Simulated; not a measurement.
Several settings converged on ZrN (Fm-3m, 2 atoms in the cell)

```
ZrN
1.0
    0.00000     2.28313     2.28313
    2.28313     0.00000     2.28313
    2.28313     2.28313     0.00000
Zr N
1 1
Direct
  0.00000   0.00000   0.00000
  0.50000   0.50000   0.50000
```

Base method: PBE (plane waves, PAW).

Base settings: basis.ecutwfc = 30.9 Ry; kpoints.mp_grid.grid = 12 12 12; hamiltonian.xc = pbe; hamiltonian.pseudopotentials = {kind: paw} (the program's default PAW files); scf.occupations.method = gaussian; scf.occupations.width = 0.0073 Ry.

Core times come from one kind of shared machine, to one figure; runs under 30 s give none.

**Zone-centre phonons against the cutoff**

In this ladder: phonons.method = dfpt.

The mesh stays at the base's, so the ladder's end is converged at best in this setting alone.

Frequencies are those of the unrelaxed cell, without the LO-TO term of polar crystals.

Only quantities that move along the ladder and can be compared are tabulated.

| basis.ecutwfc | highest zone-centre frequency (cm⁻¹) |
|---|---|
| 15.4 Ry | 464.0 |
| 18.4 Ry | 450.1 |
| 21.7 Ry | 498.6 |
| 26.1 Ry | 505.8 |
| 30.9 Ry | 502.0 |
| 37.1 Ry | 501.7 |
| 46.3 Ry | 501.7 |

Coarsest basis.ecutwfc that holds the highest zone-centre frequency within 5 cm⁻¹ of the last step, with all finer ones: 21.7 Ry; the step before is off by 52 cm⁻¹.

**The q mesh of the phonons**

In this ladder: phonons.method = dfpt.

Only quantities that move along the ladder and can be compared are tabulated.

Thermal sums run over frequencies interpolated from this q mesh.

| phonons.qmesh | zero-point energy (meV/atom) | vibrational free energy at 300 K (meV/atom) | core time / last (rough) |
|---|---|---|---|
| 1 1 1 | 59.26 | 30.71 | – |
| 2 2 2 | 64.01 | 39.31 | 0.05 |
| 3 3 3 | 63.15 | 38.26 | 0.1 |
| 4 4 4 | 63.32 | 38.24 | 0.3 |
| 6 6 6 | 63.32 | 38.25 | 1 |

Coarsest phonons.qmesh that holds the vibrational free energy at 300 K within 2 meV/atom of the last step, with all finer ones: 2 2 2, at about 0.05 of the last step's time; the step before is off by 7.5 meV/atom.

Coarsest phonons.qmesh that holds the zero-point energy within 1 meV/atom of the last step, with all finer ones: 2 2 2, at about 0.05 of the last step's time; the step before is off by 4.1 meV/atom.

On the base run: the starting cell has typed, rounded lattice constants, without a prior relaxation at this level. Its lattice was rescaled by up to half a per cent. In the base run, with a pressure of about 5 GPa the cell is away from its equilibrium volume at this level.

Keys are those of the program.
